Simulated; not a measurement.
# CaF2, thickness series

Base system: CaF₂ in the fluorite structure (space group Fm-3m, No. 225; a = 5.5110 Å). Axes: x, y, z lie along the cube axes.

Free-standing slabs (3 atom(s) a layer) normal to [111] with 15 Å of vacuum; in-plane cell held at bulk.

Level of theory: PBE, scalar-relativistic without spin-orbit coupling.

| variant | smallest direct gap | change of the spacing d12 from its bulk value of 0.795 Å | gap character | band gap |
|---|---|---|---|---|
| base | 7.39 eV | – | – | 7.14 eV |
| 1 layer | [?] | [?] | [?] | [?] |
| 2 layers | 6.74 eV | +2.2 % | indirect, Γ–M (83 % along) → Γ | 6.53 eV |
| 3 layers | 6.82 eV | +2.2 % | indirect, M → Γ | 6.61 eV |
| 4 layers | 6.87 eV | +2.0 % | indirect, M → Γ | 6.66 eV |
| 5 layers | 6.89 eV | +2.2 % | indirect, M → Γ | 6.68 eV |
| 6 layers | 6.91 eV | +2.2 % | indirect, M → Γ | 6.69 eV |

Q: Complete the table.

A: 
- 1 layer, smallest direct gap: 6.35 eV
- 1 layer, change of the spacing d12 from its bulk value of 0.795 Å: +3.4 %
- 1 layer, gap character: indirect, K–Γ (36 % along) → Γ
- 1 layer, band gap: 6.18 eV

Stability against distortions was not tested. k-point labels follow each cell's own Brillouin zone.
